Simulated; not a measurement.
Output of an unnamed-code run (abridged):

```
WARN dft: RAYON_NUM_THREADS=1 ignored (pool sized by the plan → 1); use --threads N
basis.fft_grid_basis auto: the FFT boxes are laid along the combinations [[1, 1, 0], [0, 1, 0], [0, 0, 1]] of the cell's own vectors, 4.230, 8.574 and 4.090 Å …
Pseudopotentials: kind: paw
Pseudopotential: La, paw, valence charge 11
Pseudopotential: Si, paw, valence charge 4
Pseudopotential: Ni, paw, valence charge 18
Crystal: 8 atoms, lattice volume = 143.749 Å³
Basis set: ecut = 420 eV, 2813 PW (Γ), FFT grids on a1+a2, a2, a3, exchange–correlation on 60×120×60 points (8 copies of the dense FFT grid, shifted against one another)
Bands: 45, of which v1, the nominal top of the filled ones, is band 37 counted from 1 (36 counted from 0)
Symmetry: 8 space group operations
Space group: Cmcm (ITA 63), of the structure as read, at distance tolerance 5.2e-5 Å
k-points: 27 of 125
PAW frozen core: La, regenerated for the run's functional, and the local potential with it
PAW frozen core: Si, regenerated for the run's functional, and the local potential with it
PAW frozen core: Ni, regenerated for the run's functional, and the local potential with it
Initial density: superposition of atomic densities (chi_scale 0.1, normalization cell, long waves kept (reshape's long-wave potential 0.19 eV rms))
Initial wavefunctions: pseudopotential atomic-orbital guess
Eigensolver: davidson
Functional: x = pbesol(κ = 0.804, μ = 0.12345679012345678), c = pbesol(β = 0.046)
SCF iter   1: F=—  HF=-26429.215794 eV  |F-HF|=—  |Δ(HF+E_count)|=         —  Δρ=1.64e-1  dr2=4.60e1  ethr=3.10e-3  ⟨swp⟩=7.1  Hψ=5370  notcnv=0
all-band conjugate gradients solve this SCF's bands
preconditioner: auto → Kerker (q_TF=auto, 2.442 Å⁻¹)
SCF iter   2: F=—  HF=-26426.637235 eV  |F-HF|=—  |Δ(HF+E_count)|=    2.58e0  Δρ=3.30e-2  dr2=6.36e0  ethr=3.10e-3  ⟨swp⟩=5.0  Hψ=3003  notcnv=0  defer=68
SCF iter   3: F=—  HF=-26426.057810 eV  |F-HF|=—  |Δ(HF+E_count)|=   5.79e-1  Δρ=1.71e-2  dr2=1.61e0  ethr=3.10e-3  ⟨swp⟩=4.7  Hψ=2145  notcnv=0  defer=80
SCF iter   4: F=—  HF=-26425.903736 eV  |F-HF|=—  |Δ(HF+E_count)|=   1.54e-1  Δρ=4.12e-3  dr2=6.43e-2  ethr=2.18e-3  ⟨swp⟩=4.1  Hψ=1637  notcnv=0  defer=81
SCF iter   5: F=—  HF=-26425.895027 eV  |F-HF|=—  |Δ(HF+E_count)|=   8.71e-3  Δρ=9.04e-4  dr2=2.04e-3  ethr=8.69e-5  ⟨swp⟩=3.9  Hψ=2157  notcnv=0  defer=88
SCF iter   6: F=—  HF=-26425.895021 eV  |F-HF|=—  |Δ(HF+E_count)|=   6.42e-6  Δρ=9.25e-4  dr2=1.73e-3  ethr=2.75e-6  ⟨swp⟩=2.6  Hψ=2019  notcnv=0  defer=89
SCF iter   7: F=—  HF=-26425.894855 eV  |F-HF|=—  |Δ(HF+E_count)|=   1.66e-4  Δρ=2.89e-4  dr2=2.85e-4  ethr=2.34e-6  ⟨swp⟩=1.1  Hψ=1130  notcnv=0  defer=89
SCF iter   8: F=—  HF=-26425.894825 eV  |F-HF|=—  |Δ(HF+E_count)|=   3.02e-5  Δρ=9.77e-5  dr2=2.52e-5  ethr=3.85e-7  ⟨swp⟩=1.9  Hψ=1187  notcnv=0  defer=89
SCF iter   9: F=—  HF=-26425.894818 eV  |F-HF|=—  |Δ(HF+E_count)|=   6.80e-6  Δρ=1.56e-5  dr2=3.63e-7  ethr=3.41e-8  ⟨swp⟩=2.1  Hψ=1870  notcnv=0  defer=89
SCF iter  10: F=-26425.894818 eV  HF=-26425.894818 eV  |F-HF|=1.01e-8  |Δ(HF+E_count)|=   8.47e-8  Δρ=2.84e-6  dr2=1.57e-8  ethr=1.35e-10  ⟨swp⟩=16.6  Hψ=7512  notcnv=0
SCF 1 converged in 10 iterations: F = -26425.894818 eV  dr2 = 1.57e-8
SCF converged after 10 iterations
Free energy (F): -26425.894818 eV
Harris-Foulkes:  -26425.894818 eV  (|F-HF|=1.01e-8)
Internal energy: -26425.892094 eV  (E = F + TS)
E sigma→0 (E₀):  -26425.893456 eV
Entropy (-TS):   -0.002723 eV (-0.340 meV/atom)
Fermi energy:    12.098089 eV
--- Per-component energies (eV) ---
  E_band       = -734.853812
  E_kinetic    = 1224.781800
  E_local      = -10346.796099  (includes V_loc(G=0)·N_el)
  E_nonlocal   = 32.161123
  E_hartree    = 5240.615442
  E_xc         = -738.304994
  E_vxc        = -780.080468  (∫ρ·V_xc dr)
  E_paw        = -15890.417872  (= ΣΔE_a)
  E_vpaw       = -1346.144056  (= ΣTr[D̂ρ^β])
  E_aug_tail   = 0.001934  (compensation charges beyond the density's cutoff)
  E_ewald      = -5948.792323
  E_core_change = 0.858894  (= ΣΔE_core)
  E_smearing   = -0.002723  (= −TS)
  E_closure    = 0.000000  (closes the sum)
  Σ components = -26425.894818   (vs F -26425.894818, Δ=0.00e0)
--- Forces (eV/Å), atoms counted from 1 ---
  atom   1  La     0.00000000     0.04114340     0.00000000
  atom   2  La     0.00000000    -0.04114340     0.00000000
  atom   3  Si     0.00000000    -0.12133943     0.00000000
  atom   4  Si     0.00000000     0.12133943     0.00000000
  atom   5  Si     0.00000000     0.04286960     0.00000000
  atom   6  Si     0.00000000    -0.04286960     0.00000000
  atom   7  Ni     0.00000000    -0.00400239     0.00000000
  atom   8  Ni     0.00000000     0.00400239     0.00000000
  max |Σ_I F_I| component: 6.94e-18 eV/Å
--- Stress (GPa, compression-positive) ---
       -3.162070       0.000000       0.000000
        0.000000      -3.626850       0.000000
        0.000000       0.000000      -2.197885
  P = ⅓ Tr σ = -2.9956 GPa (-29.956 kbar)
  The stress holds the Pulay correction. Without it, at fixed plane waves, as pw.x and ABINIT print it: P = -3.0121 GPa
--- Band table (eV; the first three rows and the last of 27) ---
  k-point 0: bands = ["-90.9014", "-90.9013", "-51.4494", "-51.4489", "-51.4474", "-51.4468", "-51.4444", "-51.4439", "-19.7637", "-19.7369", "-4.0474", "-3.5623", "-3.5042", "-3.4516", "-3.3934", "-3.3152", "1.4989", "3.1097", "5.6415", "6.5303", [...]
  k-point 1: bands = ["-90.9014", "-90.9013", "-51.4493", "-51.4489", "-51.4473", "-51.4468", "-51.4444", "-51.4440", "-19.7515", "-19.7298", "-3.9709", "-3.6348", "-3.5191", "-3.5107", "-3.4804", "-3.4377", "1.9178", "3.3217", "5.7679", "5.9403", [...]
  k-point 2: bands = ["-90.9014", "-90.9014", "-51.4492", "-51.4490", "-51.4472", "-51.4470", "-51.4444", "-51.4442", "-19.7291", "-19.7208", "-3.8844", "-3.8736", "-3.7306", "-3.6024", "-3.4365", "-3.4200", "2.9651", "4.0009", "4.3304", "5.2120", [...]
  k-point 26: bands = ["-90.9014", "-90.9014", "-51.4492", "-51.4490", "-51.4472", "-51.4470", "-51.4444", "-51.4442", "-19.7286", "-19.7213", "-3.9284", "-3.9178", "-3.6480", "-3.5872", "-3.4388", "-3.4177", "3.0152", "3.7761", "4.4065", "5.2389", [...]
```

The structure:

```
CELL_PARAMETERS angstrom
      2.11490    -8.30956     0.00000
      2.11490     8.30956     0.00000
      0.00000     0.00000     4.08984
ATOMIC_POSITIONS crystal
  La 0.89212 0.10788 0.25000
  La 0.10788 0.89212 0.75000
  Si 0.54103 0.45897 0.25000
  Si 0.45897 0.54103 0.75000
  Si 0.24991 0.75009 0.25000
  Si 0.75009 0.24991 0.75000
  Ni 0.68223 0.31777 0.25000
  Ni 0.31777 0.68223 0.75000
```

What input produced this log?

Other spellings and defaults could give the same log, and not every line can be read from it. The input that was run (DFT, PBEsol, plane waves, PAW files made with PBE):

Unnamed-code input:
```yaml
# LaSi2Ni
crystal:
  lattice:
    - [2.11490000, -8.30956500, 0.00000000]
    - [2.11490000, 8.30956500, 0.00000000]
    - [0.00000000, 0.00000000, 4.08984000]
  atoms:
    - { symbol: La, position_ang: [2.11490000, -6.51669326, 1.02246000] }
    - { symbol: La, position_ang: [2.11490000, 6.51669326, 3.06738000] }
    - { symbol: Si, position_ang: [2.11490000, -0.68188290, 1.02246000] }
    - { symbol: Si, position_ang: [2.11490000, 0.68188290, 3.06738000] }
    - { symbol: Si, position_ang: [2.11490000, 4.15627822, 1.02246000] }
    - { symbol: Si, position_ang: [2.11490000, -4.15627822, 3.06738000] }
    - { symbol: Ni, position_ang: [2.11490000, -3.02850406, 1.02246000] }
    - { symbol: Ni, position_ang: [2.11490000, 3.02850406, 3.06738000] }
basis:
  ecutwfc: 420.0
kpoints:
  mp_grid:
    grid: [5, 5, 5]
hamiltonian:
  xc: pbesol
  pseudopotentials:
    paw: { folder: ./paw }
    kind: paw
scf:
  occupations:
    method: gaussian
    width: 0.05
output:
  forces: true
  eigenvalues: true
  stress: true
```

The starting cell comes from a database of computed structures (which also holds hypothetical and non-ambient phases and stackings), without a prior relaxation at this level. Spin polarisation is off. The unnamed code's pressure includes its estimate of the finite-basis (Pulay) stress.

The unnamed code is an electronic-structure program.
